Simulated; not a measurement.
Consider a periodic stack without vacuum, hcp Mg (0 0 1) on tetragonal PbTiO3 (0 0 1) (film strained to the substrate, started from cuts of the bulks and a machine-learned relaxation; slabs Pb9Ti9O27 and Mg20, which can lie off the formulas): substrate slab Pb9Ti9O27, film Mg20, surface cells [[-1, 2], [-1, -1]] and [[-2, 1], [-1, -2]], film strained by -2.0 and +1.8 %, outermost planes Pb/O and Mg/Mg as cut, which need not be the usual terminations and can put a slab off its formula. Its start:

```
CELL_PARAMETERS angstrom
      8.58418     0.00000    -0.01323
     -1.71684     5.15051    -0.01006
      1.53538    -1.20575    26.37910
ATOMIC_POSITIONS crystal
  Pb 0.41480 0.85449 0.03394
  Pb 0.64510 0.48229 0.02962
  Pb 0.11023 0.24302 0.03970
  Ti 0.29554 0.17287 0.16522
  Ti 0.63225 0.84178 0.16326
  Ti 0.96720 0.50646 0.16358
  O  0.28676 0.14893 0.09972
  O  0.63340 0.82296 0.09785
  O  0.98810 0.48096 0.09878
  O  0.46213 0.51470 0.18556
  O  0.79650 0.17994 0.18515
  O  0.12943 0.84666 0.18735
  O  0.12946 0.34787 0.18845
  O  0.46302 0.01570 0.18549
  O  0.79695 0.68019 0.18391
  Pb 0.29039 0.69665 0.24549
  Pb 0.62349 0.36341 0.24361
  Pb 0.95330 0.02656 0.24502
  Ti 0.27740 0.22579 0.35269
  Ti 0.61061 0.89238 0.35301
  Ti 0.94385 0.55869 0.35308
  O  0.28520 0.20955 0.28730
  O  0.61917 0.87594 0.28762
  O  0.95057 0.54016 0.28774
  O  0.44133 0.56474 0.37470
  O  0.77468 0.23114 0.37529
  O  0.10819 0.89825 0.37459
  O  0.10824 0.39794 0.37478
  O  0.44155 0.06524 0.37464
  O  0.77466 0.73149 0.37514
  Pb 0.26756 0.74618 0.43336
  Pb 0.59974 0.41200 0.43303
  Pb 0.93538 0.07966 0.43303
  Ti 0.25453 0.27213 0.54126
  Ti 0.58623 0.93752 0.54057
  Ti 0.92249 0.60487 0.54053
  O  0.26278 0.25700 0.47594
  O  0.58973 0.91975 0.47518
  O  0.93504 0.59071 0.47512
  O  0.41681 0.61011 0.56503
  O  0.75192 0.27624 0.56114
  O  0.08615 0.94467 0.56469
  O  0.08589 0.44400 0.56504
  O  0.41683 0.11089 0.56495
  O  0.75179 0.77614 0.56088
  Mg 0.57712 0.44927 0.59472
  Mg 0.62011 0.98114 0.65836
  Mg 0.91870 0.11809 0.59431
  Mg 0.24723 0.78559 0.59795
  Mg 0.86224 0.59305 0.65862
  Mg 0.21667 0.45988 0.73402
  Mg 0.40846 0.05297 0.74460
  Mg 0.82455 0.24906 0.74622
  Mg 0.02605 0.86776 0.74753
  Mg 0.61454 0.63943 0.74360
  Mg 0.39779 0.42226 0.83749
  Mg 0.60255 0.02611 0.83890
  Mg 0.01004 0.22415 0.84156
  Mg 0.20434 0.81806 0.84102
  Mg 0.80725 0.62383 0.84042
  Mg 0.19526 0.51506 0.93863
  Mg 0.39188 0.12260 0.93758
  Mg 0.79760 0.29453 0.93779
  Mg 0.98694 0.89199 0.94237
  Mg 0.59221 0.71129 0.93353
```

The start was prepared with a machine-learned potential, and the result is one local minimum, with the in-plane cell held and forces under 0.04 eV/Å; the film can end far from its bulk form.

Method: PBE (plane waves to 420 eV, PAW). Spin–orbit coupling is left out; the runs are not spin-polarised. Its k-point mesh 3×5×1, Fermi–Dirac width 0.05 eV.

Question: Predict the relaxed interface.

Answer: The interface area is 44.2 Å². The period is 27.55 Å and the heights between the nearest atoms of the two slabs at the two interfaces comes out as 0.63 and 2.49 Å. The Mg–Ti contacts across the interfaces within 1.22 times the sum of covalent radii is 12, mean 3.05 Å, the Mg–O contacts across the interfaces within 1.22 times the sum of covalent radii comes out as 12, mean 2.07 Å and the Mg–Pb contacts across the interfaces within 1.22 times the sum of covalent radii comes out as 7, mean 3.28 Å.
